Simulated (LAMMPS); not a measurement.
Dislocation glide with the stress varied; first case: a periodic row of edge dislocations in Cu (fcc), 141 Å apart on the (111) plane, under a shear stress of 50 MPa at 300 K (19620 atoms).

Level of theory: classical MD, pair style eam/fs, file CuZr_mm.eam.fs (fitted for liquid and amorphous Cu–Zr alloys, used here on pure crystalline Cu); code LAMMPS.

| stress (MPa) | speed | drag |
|---|---|---|
| 50 | 480 ± 11 m/s | 2.7e-5 Pa s |
| 100 | 1156 ± 7 m/s | 2.2e-5 Pa s |
| 200 | 1382 ± 5 m/s | 3.7e-5 Pa s |

Caution: the drag is τ b / v, and it is not constant here: it falls from 50 to 100 MPa and rises again at 200 MPa, so no single row can be taken as the low-speed coefficient.

Errors shown are sampling errors alone.
